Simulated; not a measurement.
Band offsets of GaP less AlP at a (001) junction, both in the zinc blende type on the lattice of AlP, plain interfaces, from a 6/4 superlattice relaxed at PBE. Every level ran on that geometry; hybrids on coarser meshes.

Values marked by level come from PBE (plane waves to 420 eV, PAW); HSE06 (plane waves to 420 eV, PAW). Geometries and values that name no level are of the first. No spin–orbit coupling; PBE gaps are too small against experiment. Its k-point mesh 6×6×1, Fermi–Dirac width 0.01 eV. HSE06 ran on meshes of its own (5×5×4, 4×4×1); its edges and gaps are taken over the mesh and over extra points off it, mostly where PBE has its edges.

```tsv
level	valence offset (eV)	conduction offset (eV)	alignment
PBE	+0.48	+0.42	type II
HSE06 edges, PBE line-up	___	___	___
HSE06	___	___	–
```

**Question.** Complete the blanks.

**Answer.** 
- HSE06 edges, PBE line-up, valence offset (eV): +0.53
- HSE06 edges, PBE line-up, conduction offset (eV): +0.54
- HSE06 edges, PBE line-up, alignment: type II
- HSE06, valence offset (eV): +0.53
- HSE06, conduction offset (eV): +0.54

Against the last row, PBE's valence offset differs by -0.05 eV and its conduction offset by -0.12 eV (PBE less that row).
